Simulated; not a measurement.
System: interstitial Li in ScF3 (R-3c) (charge state +1). All values below come from PBE, PAW (plane waves to 420 eV).

Settings: 96 host sites, the relaxed PBE lattice, the Γ point alone, smearing 0.01 eV, spin-restricted, no image-charge correction. No zero-point or tunnelling terms. The charge state is imposed; whether it is stable for some Fermi level was not computed. Sites that were not tried may lie lower.

Barriers: single points on a 2×2×2 k-point mesh shifted by half a step along c at the bands' geometries.

Relaxed starting cell (atoms counted from 1):

```
CELL_PARAMETERS angstrom
     11.49172     0.00000     0.00000
     -5.74586     9.95212     0.00000
      0.00000     0.00000    14.07508
ATOMIC_POSITIONS crystal
  Sc 0.17200 0.33643 0.17269
  Sc 0.16922 0.83504 0.17007
  Sc 0.66586 0.33316 0.16720
  Sc 0.66582 0.83299 0.16723
  Sc 0.99929 0.99097 0.99992
  Sc 0.99924 0.50896 0.99984
  Sc 0.49914 0.99972 0.00035
  Sc 0.49995 0.50013 0.99987
  F  0.24881 0.24690 0.24949
  F  0.25094 0.75154 0.25162
  F  0.75061 0.25047 0.24949
  F  0.75089 0.75100 0.24935
  F  0.07718 0.40466 0.07658
  F  0.08505 0.91828 0.08510
  F  0.58297 0.41629 0.08289
  F  0.58446 0.91728 0.08244
  F  0.25103 0.00088 0.25106
  F  0.24867 0.50347 0.24874
  F  0.75089 0.00119 0.24880
  F  0.75092 0.50089 0.24873
  F  0.07687 0.17311 0.07678
  F  0.08461 0.66747 0.08514
  F  0.58458 0.16689 0.08310
  F  0.58299 0.66631 0.08365
  F  0.00016 0.25069 0.24810
  F  0.00059 0.75083 0.24992
  F  0.49966 0.25010 0.25030
  F  0.49972 0.75088 0.25035
  F  0.33074 0.41536 0.08341
  F  0.33296 0.91647 0.08401
  F  0.83435 0.41602 0.08242
  F  0.83423 0.91802 0.08235
  Sc 0.99952 0.99973 0.50009
  Sc 0.99948 0.50009 0.50013
  Sc 0.50020 0.00051 0.50112
  Sc 0.49837 0.49953 0.49846
  Sc 0.33455 0.16578 0.33548
  Sc 0.33453 0.66953 0.33553
  Sc 0.83266 0.16648 0.33392
  Sc 0.83305 0.66668 0.33350
  F  0.08094 0.41585 0.58471
  F  0.08249 0.91668 0.58394
  F  0.58064 0.41592 0.58213
  F  0.58317 0.91788 0.58457
  F  0.41787 0.08404 0.41757
  F  0.41536 0.58216 0.41518
  F  0.91775 0.08381 0.41551
  F  0.91641 0.58308 0.41617
  F  0.08158 0.16625 0.58390
  F  0.08269 0.66663 0.58350
  F  0.58354 0.16654 0.58410
  F  0.58144 0.66598 0.58158
  F  0.41500 0.33339 0.41575
  F  0.41749 0.83414 0.41805
  F  0.91771 0.33365 0.41617
  F  0.91619 0.83304 0.41682
  F  0.33218 0.41701 0.58288
  F  0.33334 0.91740 0.58409
  F  0.83155 0.41663 0.58274
  F  0.83174 0.91661 0.58285
  F  0.16726 0.08341 0.41724
  F  0.16730 0.58364 0.41737
  F  0.66674 0.08325 0.41716
  F  0.66533 0.58247 0.41574
  Sc 0.33319 0.16663 0.83302
  Sc 0.33321 0.66688 0.83301
  Sc 0.82645 0.16352 0.82701
  Sc 0.82926 0.66501 0.82954
  Sc 0.16643 0.33337 0.66622
  Sc 0.16601 0.83318 0.66667
  Sc 0.66392 0.33423 0.66416
  Sc 0.66394 0.83047 0.66415
  F  0.41595 0.08351 0.91730
  F  0.41446 0.58257 0.91773
  F  0.92225 0.09570 0.92307
  F  0.91333 0.58161 0.91486
  F  0.24841 0.24954 0.75078
  F  0.24834 0.74918 0.75083
  F  0.75050 0.25400 0.75049
  F  0.74799 0.74908 0.74836
  F  0.41442 0.33282 0.91720
  F  0.41629 0.83346 0.91660
  F  0.92281 0.32742 0.92260
  F  0.91403 0.83241 0.91483
  F  0.24797 0.99893 0.75147
  F  0.24777 0.49845 0.75158
  F  0.74943 0.99667 0.75102
  F  0.74716 0.49943 0.74857
  F  0.16440 0.08380 0.91762
  F  0.16460 0.58199 0.91771
  F  0.66793 0.08472 0.91640
  F  0.66567 0.58353 0.91581
  F  0.99868 0.24876 0.75195
  F  0.99823 0.74902 0.75016
  F  0.49914 0.24967 0.74975
  F  0.49890 0.74867 0.74948
  Li 0.00210 0.25127 0.99862
```
Cell charge +1.

End state 1 differs by these moves (Å; atoms that move under 0.08 Å are left out):

| atom | element | Δx | Δy | Δz |
|---|---|---|---|---|
| 1 | Sc | -0.05 | -0.03 | -0.08 |
| 3 | Sc | -0.05 | 0.03 | 0.08 |
| 5 | Sc | -0.05 | 0.09 | 0.01 |
| 6 | Sc | 0.11 | 0.00 | 0.00 |
| 7 | Sc | -0.05 | -0.09 | -0.01 |
| 13 | F | -0.03 | 0.11 | 0.08 |
| 21 | F | 0.08 | -0.06 | 0.09 |
| 23 | F | 0.08 | 0.06 | -0.09 |
| 31 | F | -0.03 | -0.11 | -0.08 |
| 67 | Sc | 0.11 | 0.00 | 0.00 |
| 75 | F | -0.01 | -0.11 | -0.09 |
| 83 | F | -0.22 | 0.00 | 0.00 |
| 91 | F | -0.01 | 0.11 | 0.09 |
| 97 | Li | -2.92 | 0.00 | 0.00 |

Q: What forward and backward barriers to end state 1 does PBE, PAW give?

A: forward 0.20 eV, backward 0.20 eV; at the saddle point atom 97 has neighbours F at 1.99, F at 2.16, F at 2.17, F at 2.18, F at 2.19 Å. The program found a first-order saddle point.
